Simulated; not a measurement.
The parent structure is TiB2 (space group P6/mmm, No. 191; a = 3.032 Å, c = 3.224 Å). Axes: x lies along a and z along c of the hexagonal cell.

All numbers come from PBE (PAW; 420 eV plane waves; scalar-relativistic without spin-orbit coupling).

Strains are applied to the cell and any free atomic positions relax; under biaxial strain the out-of-plane vector relaxes too.

One change was made to it. Results:

```csv
quantity,base,after
"pressure (mean of the normal stresses, compression positive)",0.0 GPa,3.9 GPa
volume per atom,8.56 Å³,8.45 Å³
band gap,zero,zero
```

**Question.** What was done to the base?
A. biaxial strain −0.84 %, plane normal [001], relaxed out of plane
B. biaxial strain −4.64 %, plane normal [001], relaxed out of plane
C. biaxial strain +3.86 %, plane normal [001], relaxed out of plane
D. isotropic strain +3.48 %
E. strain tensor (xx, yy, zz, yz, xz, xy) = (+0.99, +0.44, −0.10, −0.38, +0.07, −0.50) %

**Answer.** A, biaxial strain −0.84 %, plane normal [001], relaxed out of plane. For comparison, the pressure in the other runs: isotropic strain +3.48 % gives -21.5 GPa; biaxial strain +3.86 %, plane normal [001], relaxed out of plane gives -14.9 GPa; biaxial strain −4.64 %, plane normal [001], relaxed out of plane gives 25.0 GPa; strain tensor (xx, yy, zz, yz, xz, xy) = (+0.99, +0.44, −0.10, −0.38, +0.07, −0.50) % gives -3.5 GPa.

Without a gap, meshes like the base's 18×18×14 leave anisotropic stresses uncertain by several tenths of a GPa, and small strain energies with them. Stability against distortions was not tested. The final runs are not spin-polarised.
